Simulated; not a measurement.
Step by step: formation energy of the neutral 8 V_C in TaC (rock salt, Fm-3m)

This concerns the formation energy of the neutral 8 V_C in TaC (rock salt, Fm-3m). Reaction: 32 TaC (rock salt) → cell A + 8 C (graphite).

A: a supercell of 64 sites of TaC (rock salt, Fm-3m) with eight empty C sites amid 6 Ta; the closest two of these centres are 3.1 Å apart, the farthest 7.7 Å; spin state with PBE: run without spin.

Method: PAW, neutral cells at 0 K with nuclei at rest, on structures from PBE+D3(BJ). The program runs with its PAW set soft_1. Other levels take these structures. The lattices are those relaxed with PBE+D3(BJ), so at other levels the solids can be strained, which adds to the spread. Larger cells are relaxed from a start prepared with the learned potential CHGNet, on a coarser mesh till forces fall under 0.03 eV/Å, which some starts already meet. The runs are scalar-relativistic, without spin-orbit coupling. The cell is small for its defects, so this is an ordered compound on the host's lattice rather than an isolated defect. The value holds for the reservoirs listed; other chemical potentials shift it.

Total energies of the cells in eV, at zero smearing width. They compare only within one column; the weights balance every element.

```
cell             atoms  weight      r2SCAN+D4         PBEsol
---------------  -----  ------  -------------  -------------
A: TaC:8 V_C        56      +1  -324325.92118  -319791.76222
C (graphite)         4      +2    -1006.95900     -986.75990
TaC (rock salt)     64      −1  -326348.16079  -321773.27832
```

r2SCAN+D4: (-324325.92118) + 2 × (-1006.95900) − (-326348.16079) = 8.322 eV.

PBEsol: (-319791.76222) + 2 × (-986.75990) − (-321773.27832) = 7.996 eV.

What follows from the r2SCAN+D4 value: The value above is the C-rich limit, with C (graphite) as reservoir. The host forms with -0.71 eV/atom at this level, so before it gives way to its other element Δμ(C) can go down to -0.71 × 2 = -1.42 eV if only elemental Ta competes. The defect releases 8 C, so at that bound the value would be 8.32 + 8 × (-1.42) = -3.04 eV. The negative sign means that TaC would lose carbon and turn into cell A before the bound is reached, so the host's real range of Δμ(C) is narrower.
